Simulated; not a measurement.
AlN in the wurtzite type, held in plane at the (0001) lattices named and relaxed along the normal at PBE; tensile side. Left out are strains over 5 %, unequal in-plane strains and gaps under 0.1 eV.

Methods: PBE (plane waves to 420 eV, PAW); HSE06 with spin-orbit coupling (plane waves to 420 eV, PAW). Geometries and values that name no level are of the first. Values not marked SOC have no spin–orbit coupling; PBE gaps are too small against experiment. HSE06 ran on meshes of its own (6×6×4); its edges and gaps are taken over the mesh and over extra points off it, mostly where PBE has its edges.

```csv
in-plane lattice of,in-plane strain (%),HSE06+SOC gap (eV)
GaN -2 %,0.7500,5.22
GaN -1 %,1.780,5.01
GaN,2.810,withheld
GaN +1 %,3.840,4.58
GaN +2 %,4.870,4.39
```

Task: Fit y = a + b x to the rows shown by least squares, with x the second column and y the third, and predict the withheld row.

Result: The fit gives a = 5.370 and b = -0.203, with a root-mean-square miss of 0.007 on the rows shown. At x = 2.810 it predicts 4.80; the run gives 4.79, a miss of +0.01.
